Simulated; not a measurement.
The parent structure is C in the diamond structure (space group Fd-3m, No. 227; a = 3.572 Å). Axes: x, y, z lie along the cube axes.

Computed with PBE (plane waves to 420 eV, PAW, scalar-relativistic without spin-orbit coupling), earlier PAW set.

Base values:

- Volume per atom: 5.70 Å³

The change: compressive biaxial strain of 1.12 % in the plane normal to [110], as in epitaxy on a mismatched substrate; the out-of-plane cell vector and the atoms relax.

Task: Predict the new volume per atom.

Result: The volume per atom falls by 0.12 Å³, from 5.70 Å³ to 5.58 Å³.

Task: Estimate the effect on the energy relative to the base.

Result: The energy grows by 5.5 meV/atom.

Stability against distortions was not tested.

The program is an electronic-structure code.
